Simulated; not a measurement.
**PbS, response to strain**

Base system: PbS in the rock salt structure (space group Fm-3m, No. 225; a = 5.9747 Å).

Strains are applied to the cell and any free atomic positions relax.

Method: r2SCAN (plane waves to 500 eV, PAW, no SOC).

Notes on the quantities. energy relative to the base: free energy F.

| variant | energy relative to the base | band gap | electron mass |
|---|---|---|---|
| base | 0 meV/atom | 0.69 eV | 0.19 mₑ along k, 0.17 mₑ across (at L) |
| isotropic strain −3.00 % | +43 meV/atom | 0.31 eV | 0.096 mₑ along k, 0.16 mₑ across (at L) |
| isotropic strain −2.50 % | +29 meV/atom | 0.38 eV | 0.11 mₑ along k, 0.16 mₑ across (at L) |
| isotropic strain −2.00 % | +18 meV/atom | 0.45 eV | 0.13 mₑ along k, 0.16 mₑ across (at L) |
| isotropic strain −1.50 % | +10 meV/atom | 0.51 eV | 0.15 mₑ along k, 0.16 mₑ across (at L) |
| isotropic strain −1.00 % | [?] | 0.58 eV | 0.16 mₑ (at L) |
| isotropic strain −0.50 % | [?] | [?] | – |

Problem. Fill in the withheld entries from the trend.

Solution. 
- isotropic strain −1.00 %, energy relative to the base: +4.4 meV/atom
- isotropic strain −0.50 %, energy relative to the base: +1.1 meV/atom
- isotropic strain −0.50 %, band gap: 0.64 eV

Spin-orbit coupling, missing from the scalar runs, can matter with Pb. Masses are band curvatures over ±0.01 Å⁻¹ around the edge. Along k means along the line from Γ to the band edge. Whether these cells are dynamically stable was not tested.

The program is a first-principles code.
